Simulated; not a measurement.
Take TlBr in the CsCl type structure (space group Pm-3m, No. 221) as the base.

```
TlBr
1.0
    3.91452     0.00000     0.00000
    0.00000     3.91452     0.00000
    0.00000     0.00000     3.91452
Tl Br
1 1
Cartesian
  0.00000   0.00000   0.00000
  1.95726   1.95726   1.95726
```

Cartesian axes are those of the cell as printed.

All numbers come from Kohn–Sham DFT with the PBEsol functional, run with PAW and 420 eV plane waves, without spin-orbit coupling, earlier PAW set.

For the base:

```
Property                         Value
-----------------------------  -------
Band gap                       1.59 eV
Shortest interatomic distance  3.390 Å
```

Perturbation: a free-standing slab of 5 layers (10 atoms, 2 a layer) is cut normal to [110], with 15 Å of vacuum and the in-plane cell held at bulk.

Problem. Predict the new band gap.

Solution. The band gap increases by 0.16 eV to 1.75 eV.

Problem. Estimate the effect on the shortest interatomic distance.

Solution. The shortest interatomic distance decreases by 0.1205 Å, from 3.390 Å to 3.270 Å.

Spin-orbit coupling, missing from the scalar runs, can matter with Tl. No phonon test of stability was made.
